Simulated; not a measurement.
## Response to strain in BAs

The reference is BAs in the zinc blende structure (space group F-43m, No. 216; a = 4.768 Å). Axes: x, y, z lie along the cube axes.

Strains are applied to the cell and any free atomic positions relax.

Levels (PAW): PBEsol (420 eV, no SOC); r2SCAN (500 eV, spin-orbit coupling left out); HSE06 (420 eV, no spin-orbit coupling).

Band gaps by level, all at the geometries relaxed with PBEsol:

```
case                             PBEsol   r2SCAN    HSE06
------------------------------  -------  -------  -------
base                            1.08 eV  1.37 eV  1.82 eV
uniaxial strain ε_xx = −3.52 %  0.50 eV  0.75 eV        …
uniaxial strain ε_xx = +4.37 %  0.81 eV  1.08 eV  1.53 eV
uniaxial strain ε_yy = +2.08 %  0.95 eV        …  1.68 eV
uniaxial strain ε_zz = −2.72 %  0.64 eV  0.89 eV        …
uniaxial strain ε_zz = +4.86 %  0.78 eV  1.05 eV        …
```

Some entries are withheld; estimate them.


- uniaxial strain ε_xx = −3.52 %, HSE06: 1.21 eV
- uniaxial strain ε_yy = +2.08 %, r2SCAN: 1.23 eV
- uniaxial strain ε_zz = −2.72 %, HSE06: 1.35 eV
- uniaxial strain ε_zz = +4.86 %, HSE06: 1.50 eV

Single points use the geometry relaxed with PBEsol. The hybrid gap comes from the SCF mesh plus the semilocal run's edge points and a few special points and is an upper bound. No phonon test of stability was made.
